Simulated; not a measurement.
# A computed series for Pb: thickness series

Start from Pb in the fcc (Cu type) structure (space group Fm-3m, No. 225; a = 4.9913 Å). Axes: x, y, z lie along the cube axes.

Free-standing slabs (1 atom(s) a layer) normal to [111] with 15 Å of vacuum; in-plane cell held at bulk.

The values are results of r2SCAN (PAW, without spin-orbit coupling), earlier PAW set, not measurements.

Notes on the quantities. layer's space group: with vacuum; excess energy per area of both faces: slab less bulk energy over the cell's area: twice a surface energy; uncertain by up to 0.1 J/m².

```json
[
 {"case": "base", "layer's space group": "–", "shortest interatomic distance": "3.529 Å", "excess energy per area of both faces": "–", "thickness between the outermost nuclei": "–"},
 {"case": "1 layer", "layer's space group": "P6/mmm (No. 191)", "shortest interatomic distance": "3.529 Å", "excess energy per area of both faces": "–", "thickness between the outermost nuclei": "–"},
 {"case": "2 layers", "layer's space group": "P-3m1 (No. 164)", "shortest interatomic distance": "3.294 Å", "excess energy per area of both faces": "0.42 J/m²", "thickness between the outermost nuclei": "2.59 Å"},
 {"case": "3 layers", "layer's space group": "P-3m1 (No. 164)", "shortest interatomic distance": "3.406 Å", "excess energy per area of both faces": "0.74 J/m²", "thickness between the outermost nuclei": "5.46 Å"},
 {"case": "4 layers", "layer's space group": "P-3m1 (No. 164)", "shortest interatomic distance": "3.419 Å", "excess energy per area of both faces": "0.54 J/m²", "thickness between the outermost nuclei": "8.47 Å"},
 {"case": "5 layers", "layer's space group": "P-3m1 (No. 164)", "shortest interatomic distance": "3.360 Å", "excess energy per area of both faces": "0.6 J/m²", "thickness between the outermost nuclei": "11.16 Å"},
 {"case": "6 layers", "layer's space group": "P-3m1 (No. 164)", "shortest interatomic distance": "3.405 Å", "excess energy per area of both faces": "0.6 J/m²", "thickness between the outermost nuclei": "14.32 Å"},
 {"case": "7 layers", "layer's space group": "P-3m1 (No. 164)", "shortest interatomic distance": "3.361 Å", "excess energy per area of both faces": "0.6 J/m²", "thickness between the outermost nuclei": "16.95 Å"}
]
```

The excess energy carries the mismatch between the slab's and the bulk's meshes. Whether these cells are dynamically stable was not tested.
